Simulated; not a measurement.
## By hand: surface energy of the W(100) slab, the mean of its two faces

We look at the surface energy of the W(100) slab, the mean of its two faces. Reaction: 9 W (bcc) → cell A.

A: a slab of W (bcc, Im-3m) cut along (100), 9 atoms, square cell of 3.18 Å (10.1 Å²), symmetry P4/mmm within 0.02 Å, 12.4 Å thick under 16 Å of vacuum, in-plane vectors held at the crystal's; planes from bottom to top: W × 9; all atoms within 0.5 Å of the crystal's sites, in a cell too small to show a reconstruction; spin state with PBE: run without spin.

Setting: static, neutral cells (PAW) whose structures rest at the PBE level. The program runs with its PAW set soft_1. Other levels take these structures. The lattices are those relaxed with PBE, so at other levels the solids can be strained. A dispersion term (D3(BJ), or D4 for r2SCAN) was computed beside these levels and is taken off wherever the name lacks it. Space groups of crystals are read within 0.01 Å. Spin-orbit coupling is left out.

Total energies of the cells in eV, at zero smearing width. They compare only within one column; the weights balance every element.

| cell | atoms | weight | r2SCAN |
|---|---|---|---|
| A: W(100) slab | 9 | +1 | -93578.74102 |
| W (bcc) | 1 | −9 | -10398.25431 |

r2SCAN: (-93578.74102) − 9 × (-10398.25431) = 5.5478 eV; dividing by 2 × 10.137 Å² and converting at 16.022 J/m² per eV/Å² gives 4.38 J/m².
